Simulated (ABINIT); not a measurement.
# Short convergence ladders for Os (P6_3/mmc, 2 atoms in the cell)

```
Os
1.0
    1.35817    -2.35243     0.00000
    1.35817     2.35243     0.00000
    0.00000     0.00000     4.29840
Os
2
Direct
  0.33333   0.66667   0.25000
  0.66667   0.33333   0.75000
```

Base method: PBE, norm-conserving pseudopotentials (PseudoDojo nc-sr-05 PBE standard) (plane waves; ABINIT).

Base settings: pseudos = [Os.upf]; ecut = 1007 eV; occopt = 3; tsmear = 0.1 eV; ngkpt = 6 6 4; nshiftk = 1; shiftk = 0 0 0; potentials = PseudoDojo nc-sr-05 PBE standard; nband = 22; kptopt = 1.

Core times come from one kind of shared machine, to one figure; runs under 30 s give none.

**Zone-centre phonons against the cutoff**

In this ladder: tolvrs = default; prtwf = default; prtden = default; istwfk = *1; tolvrs1 = 1e-16; ndtset = 2; prtwf1 = 1; getwfk2 = 1; kptopt2 = 2.

The mesh stays at the base's, so the ladder's end is converged at best in this setting alone.

Frequencies are those of the unrelaxed cell, without the LO-TO term of polar crystals.

Only quantities that move along the ladder and can be compared are tabulated.

```tsv
ecut	highest zone-centre frequency (cm⁻¹)	core time / last (rough)
490 eV	222.6	0.2
599 eV	220.7	0.2
707 eV	223.2	0.3
844 eV	221.8	0.4
1007 eV	222.1	0.5
1524 eV	222.1	1
```

Coarsest ecut that holds the highest zone-centre frequency within 1 cm⁻¹ of the last step, with all finer ones: 844 eV, at about 0.4 of the last step's time; the step before is off by 1.2 cm⁻¹.

**Zone-centre phonons against the mesh**

In this ladder: tolvrs = default; prtwf = default; prtden = default; istwfk = *1; tolvrs1 = 1e-16; ndtset = 2; prtwf1 = 1; getwfk2 = 1; kptopt2 = 2.

Frequencies are those of the unrelaxed cell, without the LO-TO term of polar crystals.

Only quantities that move along the ladder and can be compared are tabulated.

| ngkpt | highest zone-centre frequency (cm⁻¹) | core time / last (rough) |
|---|---|---|
| 4 4 2 | 241.4 | 0.1 |
| 6 6 3 | 229.1 | 0.2 |
| 9 9 5 | 240.2 | 0.5 |
| 11 11 6 | 233.8 | 1 |

Coarsest ngkpt that holds the highest zone-centre frequency within 2 cm⁻¹: not settled: the last two steps still differ by 6.4 cm⁻¹, over half the tolerance, so the ladder does not show it.

**The force threshold of a relaxation**

On Os (P-3m1, 2 atoms in the cell): one atom moved by 0.15 angstrom.

In this ladder: kptopt = 2; ionmov = 2; ntime = 40.

The mesh stays at the base's, so the ladder's end is converged at best in this setting alone.

Only quantities that move along the ladder and can be compared are tabulated.

```tsv
tolmxf	free energy less the last step's (meV/atom)	largest force left (eV/Å)	relaxation steps	core time / last (rough)
0.00389 Ha/bohr	0.40	0.1655	3	0.9
0.000972 Ha/bohr	0.00	0.0040	4	1
0.000389 Ha/bohr	0.00	0.0040	4	1
9.72e-05 Ha/bohr	0.00	0.0040	4	1
```

Coarsest tolmxf that holds the free energy within 0.2 meV/atom of the last step, with all finer ones: 0.000972 Ha/bohr; the step before is off by 0.40 meV/atom.

Coarsest tolmxf that holds the largest force left within 0.005 eV/Å of the last step, with all finer ones: 0.000972 Ha/bohr; the step before is off by 0.16 eV/Å.

On the base run: the starting cell has typed, rounded lattice constants, without a prior relaxation at this level. Its lattice was rescaled by up to half a per cent. Spin polarisation is off. In the base run, with a pressure of about 17 GPa the cell is away from its equilibrium volume at this level. Without a gap this mesh is coarse (it stands for a supercell whose shortest vector is 16 Å).
